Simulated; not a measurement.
A structure of ZrS2 on ZrS2 (ZrS2 octahedral (1T); facing atoms over hollows or bridges) off equilibrium:

```xyz
6
Lattice="3.6489 0.0000 0.0000 -1.8245 3.1601 0.0000 0.0000 0.0000 27.1000" Properties=species:S:1:pos:R:3 pbc="T T T"
S      1.8245     1.0534     9.0000
Zr     0.0000     0.0000    10.4500
S      0.0000     2.1067    11.9000
S      1.8245     0.0000    15.2000
Zr     0.0000     1.0534    16.6500
S      1.8245     2.1067    18.1000
```

All values below come from PBE+D3(BJ) (plane waves to 420 eV, PAW). Scalar-relativistic, without spin–orbit coupling. Its k-point mesh 9×9×1, Fermi–Dirac width 0.01 eV. A dipole correction is on.

Task: What forces act on the atoms (eV/Å, in the order given)?

Result: 
```
atom     Fx      Fy      Fz
----  -----  ------  ------
S1    0.000  -0.007  -0.089
Zr2   0.000   0.001   0.045
S3    0.000  -0.025   0.094
S4    0.000   0.027  -0.094
Zr5   0.000  -0.005  -0.045
S6    0.000   0.008   0.088
```
